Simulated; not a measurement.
**Effect of tensor shear ε_yz = −0.35 % on Ag**

The reference is Ag in the fcc (Cu type) structure (space group Fm-3m, No. 225; a = 4.149 Å; relaxed with 0.1 eV smearing). Axes: x, y, z lie along the cube axes.

Perturbation: a pure shear with ε_yz = ε_zy = -0.0035; the atoms relax in the strained cell.

Computed with PBE (PAW, no spin-orbit coupling), earlier PAW set. k-mesh 27×27×27 (Γ-centred); smearing 0.1 eV (Fermi–Dirac).

| quantity | base | changed | shift |
|---|---|---|---|
| volume per atom | 17.85 Å³ | 17.85 Å³ | 0.00 Å³ |
| space group | Fm-3m (No. 225) | Immm (No. 71) | – |
| shortest interatomic distance | 2.934 Å | 2.923 Å | -0.0103 Å |
| energy relative to the base (free energy F) | 0 meV/atom | +0.1 meV/atom | +0.1 meV/atom |
| pressure (mean of the normal stresses, compression positive) | 0.0 GPa | 0.0 GPa | 0.0 GPa |
| band gap | zero | zero | – |
| stress (xx, yy, zz, yz, xz, xy; compression positive) | – | (0.0, 0.0, 0.0, 0.3, 0.0, 0.0) GPa | – |

Cost of the whole job for the changed cell (relaxation, final SCF and bands): roughly 60 core-seconds.

No phonon test of stability was made.
